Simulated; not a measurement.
**Worked sum: formation energy of AgSi2 (Fm-3m) from the elements**

Consider the formation energy of AgSi2 (Fm-3m) from the elements. Reaction: 2 Si (diamond) + Ag (fcc) → AgSi2 (Fm-3m). Negative: the products are lower in energy. The value is per atom of the solid.

AgSi2 (Fm-3m), 3 atoms in the cell; this is a structure built by hand that this text hasn't matched to a measured one. Conventional cell: a = b = c = 6.074 Å, α = β = γ = 90.00°.

Method: PAW, neutral cells at 0 K with nuclei at rest, on structures from PBE. The program runs with its default PAW set. A dispersion term (D3(BJ), or D4 for r2SCAN) was computed beside these levels and is taken off wherever the name lacks it.

Total energies of the cells in eV, at zero smearing width. They compare only within one column; the weights balance every element.

```csv
cell,atoms,weight,PBE
AgSi2 (Fm-3m),3,+1,-8860.62592
Si (diamond),2,−1,-1271.61962
Ag (fcc),1,−1,-7590.55433
```

PBE: (-8860.62592) − (-1271.61962) − (-7590.55433) = 1.548 eV; dividing by 3 atoms gives 0.52 eV/atom.

What follows from the PBE value: A formula unit of AgSi2 has 3 atoms, so it forms with 0.5160 × 3 = 1.548 eV, or 149.4 kJ/mol at 96.485 kJ/mol per eV.
